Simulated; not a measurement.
Base system: Co2P (space group P-62m, No. 189; a = 5.656 Å, c = 3.360 Å; ferromagnetic; a cell from a computed database, its experimental status unchecked).

Level of theory: PBEsol, no spin-orbit coupling.

Base values:

- Lattice parameter a = 5.656 Å

Modification: a hydrostatic pressure of 0.7 GPa.

Problem. Predict the new lattice parameter a.

Solution. The lattice parameter a drops by 0.005 Å, from 5.656 Å to 5.651 Å.

The magnetic state is the one reached from the starting moments; the real material's order can differ, and small cells can't hold many antiferromagnetic ones. Load acts through the strain it causes; cell and atoms are relaxed under it. Whether these cells are dynamically stable was not tested.
